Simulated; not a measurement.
GaP, response to strain

Base system: GaP in the zinc blende structure (space group F-43m, No. 216).

```xyz
2
Lattice="0.0000 2.7193 2.7193 2.7193 0.0000 2.7193 2.7193 2.7193 0.0000" Properties=species:S:1:pos:R:3 pbc="T T T"
Ga     0.0000     0.0000     0.0000
P      1.3596     1.3596     1.3596
```

Cartesian axes are those of the cell as printed.

Strains are applied to the cell and any free atomic positions relax.

The values are results of Kohn–Sham DFT with the PBEsol functional, run with PAW and 420 eV plane waves, spin-orbit coupling left out, not measurements.

Candidates:
(a) tensor shear ε_xy = +0.29 %
(b) tensor shear ε_xy = +1.43 %
(c) tensor shear ε_xy = +2.00 %

Notes on the quantities. energy relative to the base: free energy F.

**Question.** Order them by energy relative to the base, lowest first.

**Answer.** (a) tensor shear ε_xy = +0.29 % (+0.1 meV/atom), (b) tensor shear ε_xy = +1.43 % (+3.5 meV/atom), (c) tensor shear ε_xy = +2.00 % (+6.8 meV/atom)

Stability against distortions was not tested.
